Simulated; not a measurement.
**How the band gap of antifluorite Li₂Se moves with the method**

No measured gap is given here.

```csv
level (code),value (eV),cell (Å³/atom)
LDA+SOC,2.68 (indirect),18.02
BLYP,3.23 (indirect),18.02
PBE+SOC,2.85 (indirect),18.02
rVV10,2.88,18.10
r²SCAN+SOC,3.36 (indirect),18.02
HSE06+SOC,3.68 (indirect),18.02
Hartree–Fock,9.54 (indirect),18.02
G0W0@PBEsol+SOC,4.46,18.02
```

Computed values are for a static lattice. Spin–orbit coupling is included only where a level's name says +SOC; with heavier elements it mostly lowers gaps and can invert bands.  rVV10: the gap is read on the k mesh or supercell of the run alone and can be too large. G0W0@PBEsol+SOC: spin–orbit coupling enters as the shift of the gap found with a semilocal functional. Values are at the measured cell; rVV10 at the level's own equilibrium cell. Cutoffs and k meshes differ between the levels. The program's density-functional and Hartree–Fock values are scalar-relativistic unless marked +SOC, with PAW data made under PBE.

The program is a first-principles code.
